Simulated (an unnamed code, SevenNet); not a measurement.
For PbI₂ (R-3m, No. 166), the machine-learned potential SevenNet-l3i5 (trained on PBE and PBE+U data) gives:

```
Property                           Value
------------------------------  --------
equilibrium lattice constant a   4.679 Å
lattice parameter c             23.538 Å
```

Question: What does r²SCAN (plane waves, PAW; the unnamed code) give for the same quantities?

Answer: 
- lattice constant a: 4.630 Å (falls by 1.0 %)
- lattice parameter c: 22.025 Å (decreases by 6.4 %)

Changes are worked out from the printed values.

Unless a cell is named, each level is at its own relaxed cell (SevenNet-l3i5 49.58, r²SCAN 45.43 Å³/atom).

Levels without +SOC leave out spin–orbit coupling, which shifts energies and cells of such heavy elements.

Caveats: for a layered or molecular solid the relaxed cell lies over 5 % above the published volume, where the minimum can be shallow (both levels, SevenNet-l3i5 more so); the cell comes from a level without a dispersion term, which matters for the spacing of layers, chains or molecules (r²SCAN, and SevenNet-l3i5 through its training data). The unnamed code's density-functional and Hartree–Fock values are scalar-relativistic unless marked +SOC, with PAW data made under PBE.
